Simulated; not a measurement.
Start of a relaxation of rock-salt ScAs (0 0 1) on zinc-blende GaAs (0 0 1) (film strained to the substrate, started from cuts of the bulks and a machine-learned relaxation), prepared with a machine-learned potential:

```
CELL_PARAMETERS angstrom
      4.06279     0.00000    -0.05115
      0.00000     4.06279     0.02701
     -1.02972     1.87030    26.26778
ATOMIC_POSITIONS crystal
  As 0.97665 0.40244 0.07804
  As 0.04254 0.34114 0.30519
  As 0.50776 0.88102 0.19452
  As 0.12176 0.20146 0.52595
  As 0.57942 0.77328 0.41548
  Ga 0.99147 0.87994 0.14098
  Ga 0.46673 0.68115 0.04817
  Ga 0.06024 0.81536 0.36043
  Ga 0.52441 0.34983 0.25041
  Ga 0.13001 0.67467 0.57618
  Ga 0.60132 0.24792 0.46845
  As 0.37288 0.06652 0.75841
  As 0.82993 0.62068 0.65593
  As 0.44146 0.97466 0.96321
  As 0.90770 0.51488 0.86241
  Sc 0.88217 0.55697 0.75989
  Sc 0.34793 0.12527 0.65864
  Sc 0.94195 0.45218 0.96507
  Sc 0.41489 0.00432 0.85985
```

Method: PBE (plane waves to 420 eV, PAW). Spin–orbit coupling is left out; the runs are not spin-polarised. Its k-point mesh 8×8×1, Fermi–Dirac width 0.05 eV.

Held fixed: cell quantities a, b, gamma; free forces relaxed under 0.04 eV/Å.

**Question.** What does it relax into, and how much energy is released?

**Answer.** The energy falls by 0.522 eV, and the end has space group P1.

```
CELL_PARAMETERS angstrom
      4.06180     0.00037    -0.10330
      0.00007     4.06276     0.03073
     -1.36591     1.89402    26.31544
ATOMIC_POSITIONS crystal
  As 0.97192 0.41089 0.07734
  As 0.08140 0.30230 0.30431
  As 0.52736 0.86065 0.19476
  As 0.19096 0.18870 0.52408
  As 0.63595 0.74608 0.41399
  Ga 0.99939 0.88674 0.13840
  Ga 0.46203 0.83546 0.05911
  Ga 0.10841 0.77443 0.35872
  Ga 0.55387 0.33252 0.24936
  Ga 0.22437 0.65969 0.57976
  Ga 0.66243 0.21816 0.46832
  As 0.31526 0.06648 0.75949
  As 0.76166 0.62165 0.65102
  As 0.41791 0.97375 0.96462
  As 0.86543 0.51508 0.86099
  Sc 0.81452 0.56731 0.75811
  Sc 0.26663 0.11595 0.66141
  Sc 0.91640 0.47379 0.96251
  Sc 0.36533 0.01403 0.86094
```
